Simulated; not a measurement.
Impurities on the Ga site of metastable alpha Ga2O3. The bounds on chemical potentials count only the phases computed here; "not settled" covers levels within 0.1 eV of a band edge and carriers that are partly localised. "Quenched" marks neutral donors whose extra electron went into the conduction band and kept no moment in these runs.

Level of theory: PBE, PAW (plane waves to 420 eV). Details: 120-site cell; 2×2×2 Γ-centred k-points; host gap 2.40 eV; charged states image-corrected; no spin–orbit coupling; not converged in cell size; flagged in the runs: a host whose relaxation on this sampling wasn't shown to rest and, for Si, a strain field that reaches the edge of the cell.

| impurity | neighbours in the neutral state (Å) | moment (μB) | E_f of the neutral state (eV; limit and bounding phases) | levels above the VBM (eV) |
|---|---|---|---|---|
| Al | O 1.91, O 1.91, O 1.91, O 2.02, O 2.02, O 2.02 | not spin-polarised | 0.12 (Ga-rich, corundum) | none in the gap |
| In | O 2.08, O 2.08, O 2.08, O 2.23, O 2.23, O 2.23 | not spin-polarised | 0.56 (O-rich, bixbyite In2O3) | none in the gap |
| Ge | O 1.90, O 1.90, O 1.90, O 2.02, O 2.02, O 2.02 | quenched | – | not settled |
| Si | O 1.79, O 1.79, O 1.79, O 1.91, O 1.91, O 1.91 | quenched | 1.66 (Ga-rich, alpha cristobalite; too high, as the extra electron fills the conduction band well above its edge in this small cell, which isn't corrected) | shallow donor |

Deep levels: none. Shallow donors: Si. Shallow acceptors: none. No level in the gap: Al, In. Not decided here: Ge.
